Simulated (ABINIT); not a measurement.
**Worked example: self-consistent single point of Mn₃InC (Pm-3m, 5 atoms in the cell) in ABINIT**

Level of theory: PBEsol, norm-conserving pseudopotentials (PseudoDojo nc-sr-04 PBEsol standard) (plane waves; ABINIT).

This input was run:

```
# Mn3InC, PseudoDojo nc-sr-04 PBEsol standard
pp_dirpath "./"
pseudos "Mn.upf, In.upf, C.upf"
acell 3*1.0
rprim
         7.2880424942    0.0000000000    0.0000000000
         0.0000000000    7.2880424942    0.0000000000
         0.0000000000    0.0000000000    7.2880424942
natom 5
ntypat 3
znucl 25 49 6
typat 1 1 1 2 3
xred
         0.5000000000    0.0000000000    0.0000000000
         0.0000000000    0.5000000000    0.0000000000
         0.0000000000    0.0000000000    0.5000000000
         0.5000000000    0.5000000000    0.5000000000
         0.0000000000    0.0000000000    0.0000000000
ecut 48
ixc -116133
nsppol 2
spinat
      0 0 4
      0 0 4
      0 0 4
      0 0 0
      0 0 0
occopt 7
tsmear 0.272 eV
nband 47
kptopt 1
ngkpt 5 5 5
nshiftk 1
shiftk 0 0 0
nstep 100
tolvrs 1.0e-11
prtwf 0
prtden 0
prtvol 1
```

Log, with long lists cut:

```
 Symmetries : space group Pm -3 m (#221); Bravais cP (primitive cubic)

 -outvars: echo values of preprocessed input variables --------
            acell      1.0000000000E+00  1.0000000000E+00  1.0000000000E+00 Bohr
             ecut      4.80000000E+01 Hartree
              ixc     -116133
         kptrlatt        5    0    0      0    5    0      0    0    5
          kptrlen      3.64402125E+01
            natom           5
            nband          47
            ngfft          48      48      48
             nkpt          10
           nspden           2
           nsppol           2
            nstep         100
             nsym          48
           ntypat           3
           occopt           7
            rprim      7.2880424942E+00  0.0000000000E+00  0.0000000000E+00
                       0.0000000000E+00  7.2880424942E+00  0.0000000000E+00
                       0.0000000000E+00  0.0000000000E+00  7.2880424942E+00
          spgroup         221
           spinat      0.0000000000E+00  0.0000000000E+00  4.0000000000E+00
                       0.0000000000E+00  0.0000000000E+00  4.0000000000E+00
                       0.0000000000E+00  0.0000000000E+00  4.0000000000E+00
                       0.0000000000E+00  0.0000000000E+00  0.0000000000E+00
                       0.0000000000E+00  0.0000000000E+00  0.0000000000E+00
           tolvrs      1.00000000E-11
           tsmear      9.99581651E-03 Hartree
            typat      1  1  1  2  3
             xred      5.0000000000E-01  0.0000000000E+00  0.0000000000E+00
                       0.0000000000E+00  5.0000000000E-01  0.0000000000E+00
                       0.0000000000E+00  0.0000000000E+00  5.0000000000E-01
                       5.0000000000E-01  5.0000000000E-01  5.0000000000E-01
                       0.0000000000E+00  0.0000000000E+00  0.0000000000E+00
            znucl       25.00000   49.00000    6.00000

== DATASET  1 ==================================================================

 Real(R)+Recip(G) space primitive vectors, cartesian coordinates (Bohr,Bohr^-1):
 R(1)=  7.2880425  0.0000000  0.0000000  G(1)=  0.1372111  0.0000000  0.0000000
 R(2)=  0.0000000  7.2880425  0.0000000  G(2)=  0.0000000  0.1372111  0.0000000
 R(3)=  0.0000000  0.0000000  7.2880425  G(3)=  0.0000000  0.0000000  0.1372111
 Unit cell volume ucvol=  3.8710848E+02 bohr^3
 Angles (23,13,12)=  9.00000000E+01  9.00000000E+01  9.00000000E+01 degrees

 getcut: wavevector=  0.0000  0.0000  0.0000  ngfft=  48  48  48
         ecut(hartree)=     48.000   => boxcut(ratio)=   2.11176

12 -116133 2 -1 1448                          pspcod,pspxc,lmax,lloc,mmax
     nproj     2     2     2

12 -116133 2 -1 1940                          pspcod,pspxc,lmax,lloc,mmax
     nproj     2     2     2

12 -116133 1 -1 1248                          pspcod,pspxc,lmax,lloc,mmax
     nproj     2     2     0

   4.84876112E+03                                ecore*ucvol(ha*bohr**3)

_setup2: Arith. and geom. avg. npw (full set) are    6149.512    6149.500
--- !BeginCycle
solver: {iscf: 7, nstep: 100, nline: 4, wfoptalg: 0, }
tolerances: {tolvrs: 1.00E-11, }
...

     iter   Etot(hartree)     deltaE(h) residm    vres2    magn
 ETOT  1  -397.24777835770    -3.97E+02 3.88E-01 5.44E+03 6.359
 ETOT  2  -395.45397935487     1.79E+00 7.26E-02 2.41E+04 5.780
 ETOT  3  -398.63945485590    -3.19E+00 3.88E-02 3.84E+02 5.805
 ETOT  4  -398.65403251569    -1.46E-02 2.22E-02 1.14E+02 5.818
 ETOT  5  -398.66609399511    -1.21E-02 1.02E-02 6.53E+00 5.498
 ETOT  6  -398.66690289567    -8.09E-04 2.74E-03 1.07E+00 5.411
   [... 8 lines left out ...]
 ETOT 15  -398.66753647649    -5.22E-11 5.50E-04 5.78E-08 4.767
 ETOT 16  -398.66753647649    -7.16E-12 3.63E-04 2.73E-09 4.767
 ETOT 17  -398.66753647650    -7.05E-12 5.77E-04 6.38E-10 4.767
 ETOT 18  -398.66753647651    -5.80E-12 3.40E-04 2.69E-11 4.767
 ETOT 19  -398.66753647650     1.65E-12 5.23E-04 4.51E-13 4.767
 At SCF step   19       vres2   =  4.51E-13 < tolvrs=  1.00E-11 =>converged.

 Cartesian components of stress tensor (hartree/bohr^3)
  sigma(1 1)= -8.55849176E-05  sigma(3 2)=  0.00000000E+00
  sigma(2 2)= -8.55849176E-05  sigma(3 1)=  0.00000000E+00
  sigma(3 3)= -8.55849176E-05  sigma(2 1)=  0.00000000E+00

 Integrated electronic and magnetization densities in atomic spheres:
 Radius=ratsph(iatom), smearing ratsm=  0.0000. Diff(up-dn)=approximate z local magnetic moment.
 Atom    Radius    up_density   dn_density  Total(up+dn)  Diff(up-dn)
    1   2.00000     7.326529     5.746498     13.073027     1.580031
    2   2.00000     7.326529     5.746498     13.073027     1.580031
    3   2.00000     7.326529     5.746498     13.073027     1.580031
    4   2.00000     4.970657     4.993583      9.964240    -0.022926
    5   2.00000     2.090744     2.216278      4.307022    -0.125533
  Sum:             29.040989    24.449356     53.490344     4.591633
 Total magnetization (from the atomic spheres):             4.591633
 Total magnetization (exact up - dn):                       4.766540

 ----iterations are completed or convergence reached----

 reduced coordinates (array xred) for    5 atoms
       0.500000000000      0.000000000000      0.000000000000
       0.000000000000      0.500000000000      0.000000000000
       0.000000000000      0.000000000000      0.500000000000
       0.500000000000      0.500000000000      0.500000000000
       0.000000000000      0.000000000000      0.000000000000
 cartesian forces (eV/Angstrom) at end:
    1     -0.00000000000000    -0.00000000000000    -0.00000000000000
    2     -0.00000000000000    -0.00000000000000    -0.00000000000000
    3     -0.00000000000000    -0.00000000000000    -0.00000000000000
    4     -0.00000000000000    -0.00000000000000    -0.00000000000000
    5     -0.00000000000000    -0.00000000000000    -0.00000000000000
 frms,max,avg= 0.0000000E+00 0.0000000E+00   0.000E+00  0.000E+00  0.000E+00 e/A
 length scales=  1.000000000000  1.000000000000  1.000000000000 bohr
              =  0.529177208590  0.529177208590  0.529177208590 angstroms
   [... lines left out ...]
 Fermi (or HOMO) energy (hartree) =   0.45268   Average Vxc (hartree)=  -0.50374
   [... lines left out ...]
   1.00000    1.00000    1.00000    1.00000    1.00000    1.00000    1.00000    1.00000
   1.00000    1.00000    1.00000    1.00000    1.00000    1.00000    1.00000    1.00000
   1.00000    1.00000    1.00000    0.00003    0.00003    0.00000    0.00000    0.00000
   0.00000    0.00000    0.00000    0.00000    0.00000    0.00000    0.00000    0.00000
   0.00000    0.00000    0.00000    0.00000    0.00000    0.00000    0.00000
 prteigrs : prtvol=0 or 1, do not print more k-points.

--- !EnergyTerms
comment             : Components of total free energy in Hartree
kinetic             :  1.90243473626939E+02
hartree             :  9.08774975549489E+01
xc                  : -7.64994529465175E+01
Ewald energy        : -2.76203594155114E+02
psp_core            :  1.25255873592647E+01
local_psp           : -3.02996202585497E+02
non_local_psp       : -3.66079685916985E+01
internal            : -3.98660659737675E+02
'-kT*entropy'       : -6.87673883010189E-03
total_energy        : -3.98667536476505E+02
total_energy_eV     : -1.08482953675827E+04
band_energy         : -2.99353442411734E+01
...

-Cartesian components of stress tensor (GPa)         [Pressure=  2.5180E+00 GPa]
- sigma(1 1)= -2.51799479E+00  sigma(3 2)=  0.00000000E+00
- sigma(2 2)= -2.51799479E+00  sigma(3 1)=  0.00000000E+00
- sigma(3 3)= -2.51799479E+00  sigma(2 1)=  0.00000000E+00

 Calculation completed.
```

The run converged in 19 iterations.

The starting cell comes from a database of computed structures (which also holds hypothetical and non-ambient phases and stackings), without a prior relaxation at this level. Its lattice was rescaled by a random factor within 2.5 % of one. The magnetic order is the one reached from the typed start; others were not searched systematically.

Cost on one core of a shared machine: roughly 9 min.
